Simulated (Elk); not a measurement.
Input and output of a self-consistent single point for ErPd (Pm-3m, 2 atoms in the cell) (Elk).

Method of the run: PBEsol, all-electron FP-LAPW, Elk's shipped species files, default APW+lo basis in Elk.

```yaml
crystal:
  lattice:
    - [3.52730, 0.00000, 0.00000]
    - [0.00000, 3.52730, 0.00000]
    - [0.00000, 0.00000, 3.52730]
  atoms:
    - { symbol: Er, position: [0.00000, 0.00000, 0.00000], spin: 3.0 }
    - { symbol: Pd, position: [0.50000, 0.50000, 0.50000] }
```
(The spins are starting values, not results.)

Reference input (self-consistent single point, DFT, PBEsol, all-electron FP-LAPW, Elk's shipped species files, default APW+lo basis): xctype = 22; spinpol = true; rgkmax = 7; stype = 0; swidth = 0.00367493 Ha; ngridk = 8 8 8; reducebf = 0.8; nempty = 12 per atom; bfcmt = [[0.0, 0.0, -1.5], [0.0, 0.0, 0.0]]. This run's input differs from it in these lines:

```diff
@@ -39,3 +39,3 @@
 ngridk
-  8 8 8
+  3 3 3
```

Output, abridged:

```
│ Self-consistent loop started │
│ Loop number : 1 │
 total energy                :     -17872.9694722
 total moment                :    7.758676732
│ Loop number : 2 │
 total energy                :     -17883.1995957
 total moment                :    7.696958721
RMS change in Kohn-Sham potential (target) :    3.320837831     (  0.1000000000E-05)
Absolute change in total energy (target)   :    10.23012342     (  0.1000000000E-03)
│ Loop number : 3 │
 total energy                :     -17968.9356635
 total moment                :    5.860077251
RMS change in Kohn-Sham potential (target) :    2.491992126     (  0.1000000000E-05)
   [... lines left out ...]
│ Loop number : 198 │
 total energy                :     -18140.3657683
 total moment                :    2.004108263
RMS change in Kohn-Sham potential (target) :   0.3287644665E-03 (  0.1000000000E-05)
Absolute change in total energy (target)   :   0.5907906318E-02 (  0.1000000000E-03)
│ Loop number : 199 │
 total energy                :     -18140.3039313
 total moment                :    2.004145778
RMS change in Kohn-Sham potential (target) :   0.4005389778E-03 (  0.1000000000E-05)
Absolute change in total energy (target)   :   0.6036004459E-01 (  0.1000000000E-03)
│ Loop number : 200 │
Reached self-consistent loops maximum

Energies :
 Fermi                       :     0.264497522451
 xc effective B-field        :    -0.875773938926E-01
 external B-field            :      0.00000000000
 total energy                :     -18140.3664968
 (external B-field energy excluded from total)

Density of states at Fermi energy :    337.1257053
 (states/Hartree/unit cell)

   [... lines left out ...]
Estimated indirect band gap :   0.4878204471E-03
Estimated direct band gap   :   0.6635715014E-03
   [... lines left out ...]
 at k-point      1

Charges :
 core                        :    74.00000000
 valence                     :    40.00000000
 interstitial                :    2.605167476
 muffin-tins (core leakage)
  species :    1 (Er)
   atom    1                 :    66.31761571     (  0.2370591766E-05)
  species :    2 (Pd)
   atom    1                 :    45.07721681     (  0.3693983786E-08)
 total in muffin-tins        :    111.3948325
 total calculated charge     :    114.0040322
 total charge                :    114.0000000
 error                       :   0.4032154948E-02

Moments :
 interstitial                :  -0.1176705799
 muffin-tins
  species :    1 (Er)
   atom    1                 :    2.236397302
  species :    2 (Pd)
   atom    1                 :  -0.1146230008
 total in muffin-tins        :    2.121774301
 total moment                :    2.004103721

│ Self-consistent loop stopped │
```

The run ended unconverged after 200 iterations, so its last energy and moments are not results. The "band gaps" in the log are only spacings between levels at the few k-points of a coarse mesh: the density of states at the Fermi energy is not zero, and the compound is a metal. 

The starting cell comes from a database of computed structures (which also holds hypothetical and non-ambient phases and stackings), without a prior relaxation at this level. Its lattice was rescaled by a random factor within 2.5 % of one. Spin-orbit coupling is off. Values depend on the basis (sphere radii, cutoffs, local orbitals), which need not be converged.
